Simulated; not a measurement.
## How the smallest direct gap on the k points sampled of BaTiO₃ (R3m, No. 160, 5 atoms in the cell; start mp-5020) moves with the method

No measured value is used here.

```
level (code)                                 value (eV)  cell (Å³/atom)
-------------------------------------------  ----------  --------------
LDA                                       2.33           12.28
PBEsol                                    2.61           12.69
r²SCAN                                    3.24           13.03
dielectric-dependent PBEsol hybrid        4.05           12.69
HSE06                                     4.11           12.69
PBE0                                      5.27           12.93
r²SCAN0                                   5.15           12.69
```

At these levels the smallest gap is indirect and lower: LDA 2.15, PBEsol 2.32, r²SCAN 2.87, dielectric-dependent PBEsol hybrid 3.75, HSE06 3.81, PBE0 4.88, r²SCAN0 4.86 eV. Computed values are for a static lattice. Levels without +SOC have no spin–orbit coupling; where heavier elements are present it shifts gaps, mostly down, and can invert bands.  PBE0: the relaxation could not lower the start's symmetry, so the cell can be a saddle point above a distorted one. Values are at the level's own equilibrium cell; dielectric-dependent PBEsol hybrid at the PBEsol cell; HSE06 at the PBEsol cell; r²SCAN0 at the PBEsol cell. Cutoffs and k meshes differ between the levels. The program's density-functional and Hartree–Fock values are scalar-relativistic unless marked +SOC, with PAW data made under PBE.

A start named mp-… is a Materials Project structure, which need not be a measured phase.

The program is a code for electronic structure.
